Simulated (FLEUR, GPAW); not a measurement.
A GPAW input for a self-consistent single point of SiSe₂ (Ibam, 6 atoms in the cell) (DFT PBE, plane waves, GPAW PAW datasets PBE (gpaw-data 1.0.1)):

```python
from ase import Atoms
from ase.units import GPa
from gpaw import GPAW

atoms = Atoms(['Si', 'Si', 'Se', 'Se', 'Se', 'Se'],
              cell=[[-3.372065, 4.771545, 2.964957],
                    [3.372065, -4.771545, 2.964957],
                    [3.372065, 4.771545, -2.964957]],
              scaled_positions=[[0.750000, 0.750000, 0.000000],
                                [0.250000, 0.250000, 0.000000],
                                [0.373640, 0.689270, 0.062910],
                                [0.626360, 0.310730, 0.937090],
                                [0.126360, 0.189270, 0.315630],
                                [0.873640, 0.810730, 0.684370]],
              pbc=True)

calc = GPAW(mode={'name': 'pw', 'ecut': 550},
            xc='PBE',
            kpts=(3, 3, 3),
            occupations={'name': 'fermi-dirac', 'width': 0.0},
            nbands=-4,
            convergence={'forces': 0.001, 'bands': -2},
            symmetry={'symmorphic': False, 'tolerance': 0.0005},
            maxiter=100,
            txt='-')

atoms.calc = calc

energy = atoms.get_potential_energy()
print('Energy (eV):', round(energy, 6))
forces = atoms.get_forces()
print('Forces (eV/Ang):')
print(forces.round(5))
stress = atoms.get_stress()
print('Stress (GPa, Voigt):', (stress / GPa).round(4))
```

Problem. Translate this input to FLEUR.

Solution. This is the input that was run; spellings and numerical settings could be chosen otherwise.

Input of the input generator:

```
SiSe2 crystal
&input film=f /
-3.3720650000 4.7715450000 2.9649570000
3.3720650000 -4.7715450000 2.9649570000
3.3720650000 4.7715450000 -2.9649570000
1.8897261246
1.0 1.0 1.0

6
14 0.7500000000 0.7500000000 0.0000000000
14 0.2500000000 0.2500000000 0.0000000000
34 0.3736400000 0.6892700000 0.0629100000
34 0.6263600000 0.3107300000 0.9370900000
34 0.1263600000 0.1892700000 0.3156300000
34 0.8736400000 0.8107300000 0.6843700000

&comp jspins=1 /
&kpt div1=3 div2=3 div3=3 /
&end /
```

```xml
<?xml version="1.0" encoding="UTF-8" standalone="no"?>
<fleurInput fleurInputVersion="0.39">
   <comment>
      SiSe2 crystal                                                                                       
   </comment>
   <calculationSetup>
      <cutoffs Kmax="4.1" Gmax="12.3" GmaxXC="12.3" numbands="0"/>
      <scfLoop itmax="80" minDistance="0.00001" maxIterBroyd="15" imix="Anderson" alpha="0.05" precondParam="0.0" spinf="2.0"/>
      <coreElectrons ctail="T" frcor="F" kcrel="0" coretail_lmax="0"/>
      <xcFunctional name="pbe" relativisticCorrections="F"/>
      <magnetism jspins="1"/>
      <soc l_soc="F" theta="0.0" phi="0.0" spav="F"/>
      <expertModes spex="0" secvar="F"/>
      <geometryOptimization l_f="T" forcealpha="1.0" forcemix="BFGS" epsdisp="0.00001" epsforce="0.00001"/>
      <ldaU l_linMix="F" mixParam="0.05" spinf="1.0"/>
   </calculationSetup>
   <cell>
      <bzIntegration valenceElectrons="72.0" mode="hist" fermiSmearingEnergy="0.0001">
         <kPointListSelection listName="default-1"/>
         <!-- k-points included here -->
         <xi:include xmlns:xi="http://www.w3.org/2001/XInclude" href="kpts.xml"> </xi:include>
      </bzIntegration>
      <!-- symmetry operations included here -->
      <xi:include xmlns:xi="http://www.w3.org/2001/XInclude" href="sym.xml"> </xi:include>
      <bulkLattice scale="1.0">
         <bravaisMatrix>
            <row-1>   -6.3722793243492992     9.0169132412045059     5.6029567012156418</row-1>
            <row-2>    6.3722793243492992    -9.0169132412045059     5.6029567012156418</row-2>
            <row-3>    6.3722793243492992     9.0169132412045059    -5.6029567012156418</row-3>
         </bravaisMatrix>
      </bulkLattice>
   </cell>
   <atomSpecies>
      <species name="Silicon (Si)" element="Si" atomicNumber="14">
         <mtSphere radius="1.60" gridPoints="553" logIncrement="0.02"/>
         <atomicCutoffs lmax="6" lnonsphr="4"/>
         <electronConfig flipSpins="F">
            <coreConfig>(1s1/2) (2s1/2) (2p1/2) (2p3/2)</coreConfig>
            <valenceConfig>(3s1/2) (3p1/2) (3p3/2)</valenceConfig>
            <stateOccupation state="(3p1/2)" spinUp="0.3333333333333" spinDown="0.3333333333333"/>
            <stateOccupation state="(3p3/2)" spinUp="0.6666666666667" spinDown="0.6666666666667"/>
         </electronConfig>
         <energyParameters s="3" p="3" d="3" f="4"/>
      </species>
      <species name="Selenium (Se)" element="Se" atomicNumber="34">
         <mtSphere radius="2.45" gridPoints="847" logIncrement="0.015"/>
         <atomicCutoffs lmax="10" lnonsphr="8"/>
         <electronConfig flipSpins="F">
            <coreConfig>(1s1/2) (2s1/2) (2p1/2) (2p3/2) (3s1/2) (3p1/2) (3p3/2)</coreConfig>
            <valenceConfig>(4s1/2) (3d3/2) (3d5/2) (4p1/2) (4p3/2)</valenceConfig>
            <stateOccupation state="(4p1/2)" spinUp="0.6666666666667" spinDown="0.6666666666667"/>
            <stateOccupation state="(4p3/2)" spinUp="1.3333333333333" spinDown="1.3333333333333"/>
         </electronConfig>
         <energyParameters s="4" p="4" d="3" f="4"/>
         <lo type="HELO" l="2" n="4" eDeriv="0"/>
      </species>
   </atomSpecies>
   <atomGroups>
      <atomGroup species="Silicon (Si)">
         <relPos label="                   1">-1.000/4.000 -1.000/4.000 .0000000000</relPos>
         <relPos label="                   2">1.000/4.000 1.000/4.000 .0000000000</relPos>
         <force calculate="T" relaxXYZ="TTT"/>
      </atomGroup>
      <atomGroup species="Selenium (Se)">
         <relPos label="                   3">.3736400000 -.3107300000 .0629100000</relPos>
         <relPos label="                   4">-.3736400000 .3107300000 -.0629100000</relPos>
         <relPos label="                   5">.1263600000 .1892700000 .3156300000</relPos>
         <relPos label="                   6">-.1263600000 -.1892700000 -.3156300000</relPos>
         <force calculate="T" relaxXYZ="TTT"/>
      </atomGroup>
   </atomGroups>
   <output dos="F" band="F" slice="F">
      <checks vchk="F" cdinf="F"/>
      <bandDOS minEnergy="-.5*Htr" maxEnergy="0.5*Htr" sigma="0.015" storeEVData="T"/>
      <vacuumDOS vacdos="F" integ="F" star="F" nstars="0" locx1="0.0" locy1="0.0" locx2="0.0" locy2="0.0" nstm="0" tworkf="0.0"/>
      <unfoldingBand unfoldBand="F" supercellX="1" supercellY="1" supercellZ="1"/>
      <plotting iplot="0" polar="F">
         <plot TwoD="T" vec1="  1.0  0.0  0.0" vec2="  0.0  1.0  0.0" vec3="  0.0  0.0  1.0" zero="  0.0  0.0  0.0" file="plot"/>
      </plotting>
      <chargeDensitySlicing numkpt="0" minEigenval="0.0" maxEigenval="0.0" nnne="0" pallst="F"/>
      <specialOutput eonly="F"/>
      <magneticCircularDichroism mcd="F" energyLo="-10.0" energyUp="0.0"/>
   </output>
  <!-- We include the file relax.xml here to enable relaxations (see documentation) -->
  <xi:include xmlns:xi="http://www.w3.org/2001/XInclude" href="relax.xml"> <xi:fallback/> </xi:include>
</fleurInput>
```

Basis, cutoffs, solver keys and any potentials are the target program's own. The FLEUR run gives no stress, and its forces are rough at this Gmax of three times Kmax: the largest is 0.39 eV/Å, against 0.12 eV/Å in GPAW. This input uses DFT, PBE, all-electron FLAPW (FLEUR), scalar-relativistic valence.

The starting cell comes from a database of computed structures (which also holds hypothetical and non-ambient phases and stackings), without a prior relaxation at this level. Its lattice was rescaled by a random factor within 2.5 % of one.
